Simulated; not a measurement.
A 95-atom cell of O vacancy in polar orthorhombic HfO2, charge +2, off equilibrium (a step of a relaxation). These are PBE, PAW (plane waves to 420 eV) values and carry that method's errors. 2×2×2 shifted k-points, no spin polarisation. The relaxation began from host sites, with small random moves.

```
95
Lattice="10.588 0.000 0.000 0.000 10.138 0.000 0.000 0.000 10.202" Properties=species:S:1:pos:R:3 pbc="T T T"
Hf     0.186     1.341     1.263
Hf     2.472     1.349     3.880
Hf     2.834     3.740     1.376
Hf     5.126     3.726     3.876
O      0.695     0.364     3.088
O      1.388     2.712     2.560
O      1.907     0.304     0.628
O      3.353     4.723     3.147
O      3.806     2.369     0.057
O      4.083     2.366     2.541
O      4.563     4.770     0.628
Hf     0.179     1.344     6.423
Hf     2.474     1.292     8.959
Hf     2.825     3.713     6.419
Hf     5.125     3.712     8.977
O      0.664     0.331     8.210
O      1.207     2.730     5.148
O      1.381     2.744     7.719
O      1.938     0.351     5.690
O      3.394     4.691     8.209
O      3.862     2.354     5.146
O      4.059     2.362     7.752
O      4.581     4.735     5.691
Hf     0.179     6.419     1.315
Hf     2.483     6.420     3.875
Hf     2.817     8.796     1.325
Hf     5.114     8.783     3.872
O      0.711     5.406     3.135
O      1.218     7.800     0.050
O      1.426     7.798     2.596
O      1.988     5.420     0.566
O      3.355     9.803     3.140
O      3.853     7.417     0.052
O      4.080     7.413     2.589
O      4.590     9.796     0.589
Hf     0.167     6.412     6.420
Hf     2.475     6.425     8.966
Hf     2.822     8.793     6.415
Hf     5.116     8.784     8.968
O      0.735     5.365     8.274
O      1.217     7.795     5.140
O      1.438     7.795     7.706
O      1.926     5.411     5.690
O      3.360     9.804     8.245
O      3.867     7.410     5.150
O      4.088     7.416     7.694
O      4.580     9.787     5.690
Hf     5.463     1.346     1.328
Hf     7.761     1.346     3.875
Hf     8.115     3.725     1.328
Hf    10.418     3.712     3.876
O      6.010     0.335     3.143
O      6.510     2.729     0.053
O      6.734     2.719     2.593
O      7.230     0.346     0.599
O      8.661     4.722     3.139
O      9.198     2.319     0.016
O      9.432     2.334     2.585
O      9.900     4.700     0.639
Hf     5.474     1.347     6.426
Hf     7.770     1.342     8.968
Hf     8.122     3.719     6.422
Hf    10.441     3.666     8.961
O      6.002     0.336     8.246
O      6.514     2.728     5.144
O      6.736     2.721     7.702
O      7.220     0.345     5.691
O      8.648     4.729     8.236
O      9.152     2.348     5.157
O      9.359     2.330     7.754
O      9.876     4.727     5.683
Hf     5.465     6.415     1.329
Hf     7.775     6.424     3.870
Hf     8.120     8.791     1.326
Hf    10.408     8.783     3.872
O      6.000     5.408     3.147
O      6.504     7.787     0.041
O      6.734     7.790     2.603
O      7.224     5.417     0.597
O      8.648     9.790     3.146
O      9.150     7.415     0.038
O      9.383     7.416     2.595
O      9.883     9.813     0.534
Hf     5.465     6.411     6.426
Hf     7.775     6.424     8.976
Hf     8.110     8.780     6.421
Hf    10.421     8.789     8.966
O      6.015     5.412     8.241
O      6.514     7.794     5.143
O      6.720     7.794     7.703
O      7.224     5.418     5.688
O      8.650     9.792     8.235
O      9.155     7.410     5.140
O      9.372     7.406     7.699
O      9.883     9.792     5.693
```

Task: Which atoms (counted from 1) feel the largest forces, and how much energy is released by the end of this relaxation?

Result: 
| atom | Fx | Fy | Fz | size (eV/Å) |
|---|---|---|---|---|
| Hf63 | -2.88 | 2.63 | -1.45 | 4.16 |
| Hf1 | -2.12 | -2.01 | 2.85 | 4.08 |
| O7 | -0.48 | 2.70 | -1.57 | 3.16 |
| Hf3 | 2.07 | 1.65 | 1.37 | 2.98 |
| Hf13 | 2.03 | -1.44 | -1.40 | 2.86 |
Relaxation lowers the energy by 2.88 eV.
